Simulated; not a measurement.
Structure of amorphous Zr₄₀O₇₈ (periodic cell): The frame is taken from the quench, at a set temperature of 300 K (mean kinetic temperature of the stretch 325 K), run with the CHGNet potential and a short-range wall. O atoms were pushed apart under 1.9 Å during the dynamics, to hinder bonds among them. The volume is set by the preparation, not predicted. It is a model cell: composition and starting density were chosen by hand, and all elements were melted together. Formal charges leave 4 electrons over. Levels lie close to the Fermi energy in this frame, and no moments were tried. The stretch lasted under a few ps.

```
CELL_PARAMETERS angstrom
     11.32249     0.00000     0.00000
      0.00000    11.32249     0.00000
      0.00000     0.00000    11.32249
ATOMIC_POSITIONS crystal
  Zr 0.05439 0.31395 0.51984
  Zr 0.82135 0.11416 0.54890
  Zr 0.62430 0.19733 0.07993
  Zr 0.38947 0.78287 0.50421
  Zr 0.33751 0.14596 0.97540
  Zr 0.58274 0.49133 0.53641
  Zr 0.33572 0.29326 0.59869
  Zr 0.93430 0.86718 0.62191
  Zr 0.61741 0.58117 0.25544
  Zr 0.05124 0.11097 0.77134
  Zr 0.12174 0.76973 0.32800
  Zr 0.78932 0.97377 0.85948
  Zr 0.34660 0.45624 0.06005
  Zr 0.04039 0.54686 0.17471
  Zr 0.19008 0.00657 0.51481
  Zr 0.57835 0.19452 0.40639
  Zr 0.64663 0.78155 0.65569
  Zr 0.40364 0.60799 0.76496
  Zr 0.04646 0.27240 0.05238
  Zr 0.59077 0.62855 0.99119
  Zr 0.07240 0.44072 0.80657
  Zr 0.40258 0.99901 0.25965
  Zr 0.50082 0.05774 0.67987
  Zr 0.94928 0.02770 0.28584
  Zr 0.78550 0.27217 0.76222
  Zr 0.25346 0.88896 0.83137
  Zr 0.13989 0.65449 0.63460
  Zr 0.35002 0.74562 0.12800
  Zr 0.84184 0.78337 0.14130
  Zr 0.52381 0.33273 0.82450
  Zr 0.30506 0.52749 0.37724
  Zr 0.85577 0.62563 0.42504
  Zr 0.81875 0.42197 0.03164
  Zr 0.82952 0.33749 0.31583
  Zr 0.68794 0.88410 0.36492
  Zr 0.13958 0.96261 0.09032
  Zr 0.79012 0.56665 0.76490
  Zr 0.24975 0.25194 0.27685
  Zr 0.52633 0.91979 0.97947
  Zr 0.98405 0.76363 0.89008
  O  0.94289 0.20140 0.39306
  O  0.96845 0.67105 0.05095
  O  0.82285 0.76274 0.74877
  O  0.01956 0.10223 0.12893
  O  0.32262 0.91645 0.01528
  O  0.16377 0.23946 0.63690
  O  0.47693 0.28740 0.00247
  O  0.17439 0.06425 0.91350
  O  0.67618 0.04200 0.99001
  O  0.73324 0.26992 0.47425
  O  0.47629 0.86357 0.17509
  O  0.43622 0.73502 0.94535
  O  0.23078 0.58081 0.08909
  O  0.87865 0.47843 0.19801
  O  0.71223 0.49023 0.38396
  O  0.09209 0.46286 0.61960
  O  0.96497 0.94030 0.80167
  O  0.86416 0.14044 0.85701
  O  0.96304 0.68499 0.28593
  O  0.73953 0.59967 0.58489
  O  0.65023 0.48193 0.10229
  O  0.88153 0.40332 0.82908
  O  0.92506 0.24578 0.65063
  O  0.62059 0.88879 0.81845
  O  0.13756 0.56712 0.32791
  O  0.23093 0.56134 0.79231
  O  0.24764 0.30236 0.03332
  O  0.13354 0.83122 0.95934
  O  0.49501 0.33156 0.49182
  O  0.09104 0.79591 0.72669
  O  0.41273 0.18049 0.33274
  O  0.30154 0.60604 0.54047
  O  0.26366 0.10096 0.15724
  O  0.51140 0.65307 0.60193
  O  0.83388 0.99479 0.42004
  O  0.63145 0.08919 0.54919
  O  0.41432 0.01136 0.84388
  O  0.34868 0.41113 0.24018
  O  0.77978 0.80571 0.50929
  O  0.49869 0.54934 0.37712
  O  0.23679 0.35921 0.45220
  O  0.78727 0.97707 0.66702
  O  0.37114 0.12595 0.56646
  O  0.65831 0.26278 0.25174
  O  0.65827 0.77802 0.06558
  O  0.09620 0.34248 0.20791
  O  0.18588 0.80349 0.51181
  O  0.50261 0.89355 0.62104
  O  0.06270 0.93816 0.39706
  O  0.46323 0.60415 0.13922
  O  0.59832 0.64497 0.80075
  O  0.33520 0.94309 0.41933
  O  0.93000 0.45757 0.43877
  O  0.01041 0.87536 0.17966
  O  0.54704 0.79518 0.41620
  O  0.78711 0.93888 0.21228
  O  0.69017 0.31127 0.94354
  O  0.22753 0.87319 0.21302
  O  0.16297 0.16247 0.40526
  O  0.01350 0.44963 0.00654
  O  0.19977 0.99944 0.70567
  O  0.74146 0.70836 0.28716
  O  0.99291 0.70090 0.52234
  O  0.07145 0.26611 0.87454
  O  0.00419 0.04019 0.59223
  O  0.77201 0.59064 0.94311
  O  0.61306 0.18905 0.74508
  O  0.86418 0.86869 0.98431
  O  0.42731 0.43913 0.68219
  O  0.56530 0.01322 0.33726
  O  0.99407 0.60503 0.78122
  O  0.67590 0.42439 0.72327
  O  0.86242 0.26897 0.11413
  O  0.32171 0.71166 0.32346
  O  0.47811 0.08106 0.07753
  O  0.31889 0.76245 0.71657
  O  0.37468 0.23633 0.78607
  O  0.45992 0.50009 0.91239
```

Method: PBE, scalar-relativistic without spin-orbit coupling (plane waves to 420 eV, PAW). Sampling: the zone centre alone; Fermi-Dirac width 0.02 eV; no spin polarisation. One k-point is coarse where levels lie close to the Fermi energy, as here: forces can move by some tenths of an eV/Å on a denser mesh.

Question: What static pressure (without the ions' kinetic part) does the frame have on this sampling and cutoff?

Answer: -2.23 GPa

Question: List the forces that the calculation returns.

Answer: 
```json
[
 {"atom": "Zr1", "Fx": "-0.22", "Fy": "0.21", "Fz": "-1.43"},
 {"atom": "Zr2", "Fx": "-0.23", "Fy": "2.04", "Fz": "-0.96"},
 {"atom": "Zr3", "Fx": "0.20", "Fy": "0.41", "Fz": "-1.15"},
 {"atom": "Zr4", "Fx": "-0.60", "Fy": "-0.85", "Fz": "-0.14"},
 {"atom": "Zr5", "Fx": "-0.10", "Fy": "0.08", "Fz": "-0.55"},
 {"atom": "Zr6", "Fx": "0.14", "Fy": "0.14", "Fz": "0.19"},
 {"atom": "Zr7", "Fx": "-0.27", "Fy": "0.34", "Fz": "0.28"},
 {"atom": "Zr8", "Fx": "-0.09", "Fy": "-0.49", "Fz": "-0.01"},
 {"atom": "Zr9", "Fx": "-0.78", "Fy": "-0.75", "Fz": "0.12"},
 {"atom": "Zr10", "Fx": "0.37", "Fy": "-0.17", "Fz": "-0.53"},
 {"atom": "Zr11", "Fx": "1.01", "Fy": "0.10", "Fz": "1.14"},
 {"atom": "Zr12", "Fx": "-0.57", "Fy": "0.07", "Fz": "-0.59"},
 {"atom": "Zr13", "Fx": "0.16", "Fy": "-0.33", "Fz": "1.01"},
 {"atom": "Zr14", "Fx": "1.94", "Fy": "0.31", "Fz": "-0.79"},
 {"atom": "Zr15", "Fx": "0.12", "Fy": "0.55", "Fz": "0.09"},
 {"atom": "Zr16", "Fx": "-0.45", "Fy": "-0.65", "Fz": "0.66"},
 {"atom": "Zr17", "Fx": "0.05", "Fy": "-0.37", "Fz": "0.56"},
 {"atom": "Zr18", "Fx": "0.61", "Fy": "0.18", "Fz": "-0.61"},
 {"atom": "Zr19", "Fx": "0.17", "Fy": "-1.26", "Fz": "1.05"},
 {"atom": "Zr20", "Fx": "0.58", "Fy": "0.30", "Fz": "-1.90"},
 {"atom": "Zr21", "Fx": "0.09", "Fy": "0.55", "Fz": "-0.25"},
 {"atom": "Zr22", "Fx": "-0.80", "Fy": "0.67", "Fz": "0.46"},
 {"atom": "Zr23", "Fx": "-0.43", "Fy": "0.88", "Fz": "-0.40"},
 {"atom": "Zr24", "Fx": "-0.32", "Fy": "-0.19", "Fz": "-0.04"},
 {"atom": "Zr25", "Fx": "-0.99", "Fy": "-0.83", "Fz": "1.23"},
 {"atom": "Zr26", "Fx": "0.49", "Fy": "0.37", "Fz": "-0.11"},
 {"atom": "Zr27", "Fx": "0.97", "Fy": "-0.42", "Fz": "-0.73"},
 {"atom": "Zr28", "Fx": "-1.88", "Fy": "0.28", "Fz": "-0.08"},
 {"atom": "Zr29", "Fx": "0.68", "Fy": "-0.16", "Fz": "-0.56"},
 {"atom": "Zr30", "Fx": "-0.34", "Fy": "0.57", "Fz": "0.18"},
 {"atom": "Zr31", "Fx": "0.01", "Fy": "0.65", "Fz": "-0.15"},
 {"atom": "Zr32", "Fx": "0.22", "Fy": "-0.92", "Fz": "1.40"},
 {"atom": "Zr33", "Fx": "-0.67", "Fy": "1.41", "Fz": "-1.52"},
 {"atom": "Zr34", "Fx": "0.28", "Fy": "-0.13", "Fz": "1.53"},
 {"atom": "Zr35", "Fx": "-0.15", "Fy": "0.27", "Fz": "0.15"},
 {"atom": "Zr36", "Fx": "0.72", "Fy": "0.91", "Fz": "-1.55"},
 {"atom": "Zr37", "Fx": "0.06", "Fy": "0.22", "Fz": "0.49"},
 {"atom": "Zr38", "Fx": "0.06", "Fy": "-0.02", "Fz": "0.63"},
 {"atom": "Zr39", "Fx": "-0.41", "Fy": "-0.62", "Fz": "0.32"},
 {"atom": "Zr40", "Fx": "-0.10", "Fy": "-0.58", "Fz": "-0.47"},
 {"atom": "O41", "Fx": "-1.14", "Fy": "0.67", "Fz": "-0.67"},
 {"atom": "O42", "Fx": "-0.06", "Fy": "0.59", "Fz": "0.07"},
 {"atom": "O43", "Fx": "0.12", "Fy": "-0.31", "Fz": "0.03"},
 {"atom": "O44", "Fx": "0.53", "Fy": "-0.34", "Fz": "0.37"},
 {"atom": "O45", "Fx": "0.22", "Fy": "0.07", "Fz": "-0.34"},
 {"atom": "O46", "Fx": "-0.30", "Fy": "-0.79", "Fz": "1.30"},
 {"atom": "O47", "Fx": "-0.14", "Fy": "-0.57", "Fz": "0.00"},
 {"atom": "O48", "Fx": "-0.17", "Fy": "0.19", "Fz": "0.81"},
 {"atom": "O49", "Fx": "-0.37", "Fy": "0.44", "Fz": "0.38"},
 {"atom": "O50", "Fx": "0.94", "Fy": "0.20", "Fz": "-0.69"},
 {"atom": "O51", "Fx": "0.58", "Fy": "-0.43", "Fz": "-0.70"},
 {"atom": "O52", "Fx": "0.26", "Fy": "0.61", "Fz": "0.39"},
 {"atom": "O53", "Fx": "-0.10", "Fy": "-0.07", "Fz": "-0.29"},
 {"atom": "O54", "Fx": "-1.43", "Fy": "0.05", "Fz": "0.60"},
 {"atom": "O55", "Fx": "-0.21", "Fy": "0.00", "Fz": "-0.58"},
 {"atom": "O56", "Fx": "-0.35", "Fy": "0.29", "Fz": "1.36"},
 {"atom": "O57", "Fx": "0.30", "Fy": "0.80", "Fz": "0.26"},
 {"atom": "O58", "Fx": "0.45", "Fy": "-0.40", "Fz": "-0.20"},
 {"atom": "O59", "Fx": "-0.81", "Fy": "0.47", "Fz": "-0.37"},
 {"atom": "O60", "Fx": "-0.17", "Fy": "-0.22", "Fz": "0.47"},
 {"atom": "O61", "Fx": "0.25", "Fy": "0.71", "Fz": "0.98"},
 {"atom": "O62", "Fx": "0.69", "Fy": "2.00", "Fz": "-0.16"},
 {"atom": "O63", "Fx": "0.55", "Fy": "0.23", "Fz": "-0.80"},
 {"atom": "O64", "Fx": "0.56", "Fy": "0.63", "Fz": "0.33"},
 {"atom": "O65", "Fx": "0.80", "Fy": "0.24", "Fz": "0.02"},
 {"atom": "O66", "Fx": "-1.12", "Fy": "-0.99", "Fz": "0.21"},
 {"atom": "O67", "Fx": "-0.12", "Fy": "0.13", "Fz": "-0.27"},
 {"atom": "O68", "Fx": "-0.42", "Fy": "-0.46", "Fz": "-0.24"},
 {"atom": "O69", "Fx": "0.17", "Fy": "0.54", "Fz": "0.71"},
 {"atom": "O70", "Fx": "-0.65", "Fy": "-0.04", "Fz": "0.58"},
 {"atom": "O71", "Fx": "-1.03", "Fy": "-0.21", "Fz": "-1.65"},
 {"atom": "O72", "Fx": "-0.51", "Fy": "-0.07", "Fz": "0.25"},
 {"atom": "O73", "Fx": "-0.09", "Fy": "0.32", "Fz": "0.34"},
 {"atom": "O74", "Fx": "0.11", "Fy": "0.15", "Fz": "0.02"},
 {"atom": "O75", "Fx": "-0.65", "Fy": "-0.01", "Fz": "-0.29"},
 {"atom": "O76", "Fx": "-0.34", "Fy": "-0.13", "Fz": "-0.69"},
 {"atom": "O77", "Fx": "0.42", "Fy": "-0.38", "Fz": "0.27"},
 {"atom": "O78", "Fx": "-0.41", "Fy": "-0.64", "Fz": "-0.61"},
 {"atom": "O79", "Fx": "-0.33", "Fy": "-0.44", "Fz": "0.42"},
 {"atom": "O80", "Fx": "-0.73", "Fy": "-0.29", "Fz": "1.21"},
 {"atom": "O81", "Fx": "0.45", "Fy": "1.05", "Fz": "-0.43"},
 {"atom": "O82", "Fx": "0.02", "Fy": "-0.57", "Fz": "0.46"},
 {"atom": "O83", "Fx": "0.93", "Fy": "-0.68", "Fz": "0.84"},
 {"atom": "O84", "Fx": "0.32", "Fy": "-0.72", "Fz": "-0.73"},
 {"atom": "O85", "Fx": "-0.11", "Fy": "-0.73", "Fz": "-0.42"},
 {"atom": "O86", "Fx": "0.33", "Fy": "0.46", "Fz": "0.56"},
 {"atom": "O87", "Fx": "1.05", "Fy": "0.32", "Fz": "0.07"},
 {"atom": "O88", "Fx": "0.06", "Fy": "-0.89", "Fz": "-0.25"},
 {"atom": "O89", "Fx": "-0.35", "Fy": "0.15", "Fz": "-1.00"},
 {"atom": "O90", "Fx": "1.05", "Fy": "-0.32", "Fz": "0.00"},
 {"atom": "O91", "Fx": "1.09", "Fy": "0.41", "Fz": "-0.45"},
 {"atom": "O92", "Fx": "-0.06", "Fy": "0.41", "Fz": "-0.18"},
 {"atom": "O93", "Fx": "0.01", "Fy": "-1.18", "Fz": "-0.53"},
 {"atom": "O94", "Fx": "-0.61", "Fy": "0.28", "Fz": "0.86"},
 {"atom": "O95", "Fx": "0.00", "Fy": "-0.56", "Fz": "0.03"},
 {"atom": "O96", "Fx": "0.80", "Fy": "0.20", "Fz": "0.62"},
 {"atom": "O97", "Fx": "-0.11", "Fy": "-0.68", "Fz": "-0.07"},
 {"atom": "O98", "Fx": "1.10", "Fy": "0.07", "Fz": "0.68"},
 {"atom": "O99", "Fx": "0.25", "Fy": "-1.11", "Fz": "-0.01"},
 {"atom": "O100", "Fx": "-0.02", "Fy": "-0.44", "Fz": "-0.05"},
 {"atom": "O101", "Fx": "-0.18", "Fy": "0.61", "Fz": "-1.13"},
 {"atom": "O102", "Fx": "-0.31", "Fy": "0.30", "Fz": "0.13"},
 {"atom": "O103", "Fx": "-0.68", "Fy": "-0.02", "Fz": "0.67"},
 {"atom": "O104", "Fx": "0.18", "Fy": "0.39", "Fz": "-1.45"},
 {"atom": "O105", "Fx": "-0.04", "Fy": "-0.62", "Fz": "0.59"},
 {"atom": "O106", "Fx": "-0.14", "Fy": "-0.51", "Fz": "-0.52"},
 {"atom": "O107", "Fx": "-0.26", "Fy": "0.38", "Fz": "1.02"},
 {"atom": "O108", "Fx": "0.05", "Fy": "-0.26", "Fz": "-0.56"},
 {"atom": "O109", "Fx": "1.08", "Fy": "-0.13", "Fz": "0.24"},
 {"atom": "O110", "Fx": "0.76", "Fy": "1.21", "Fz": "-0.60"},
 {"atom": "O111", "Fx": "-0.99", "Fy": "-0.58", "Fz": "0.53"},
 {"atom": "O112", "Fx": "-0.76", "Fy": "-0.47", "Fz": "-0.30"},
 {"atom": "O113", "Fx": "-0.17", "Fy": "-0.09", "Fz": "0.47"},
 {"atom": "O114", "Fx": "-0.35", "Fy": "-0.71", "Fz": "-0.04"},
 {"atom": "O115", "Fx": "0.46", "Fy": "-0.18", "Fz": "0.56"},
 {"atom": "O116", "Fx": "0.28", "Fy": "0.23", "Fz": "-0.11"},
 {"atom": "O117", "Fx": "0.48", "Fy": "0.23", "Fz": "0.39"},
 {"atom": "O118", "Fx": "-0.45", "Fy": "-0.54", "Fz": "0.35"}
]
```
(forces in eV/Å)
